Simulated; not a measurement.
The (011) surface of theta Al2O3 (a metastable polymorph) in its 1x1 cell (cut with top plane 2 O, bottom plane 2 O), outermost plane spacing 0.11 Å in the ideal cut (in the relaxation 6 Al–Al, 8 Al–O bonds formed; 12 Al–O bonds broke)

Method: PBE (plane waves to 420 eV, PAW).

Slab: 90 atoms, Al36O54, 11.3 Å thick at the start; k 4x3x1, smearing 0.025 eV, dipole-corrected; all atoms relaxed; held to the start's symmetry, so lower structures may exist; no spin, no spin-orbit, no U.

gap of the slab on its k-mesh: 2.71 eV
highest filled level below the top vacuum level: 6.43 eV
energy released by relaxation: 17.37 eV
cost: about 110 core-minutes (a rough figure)
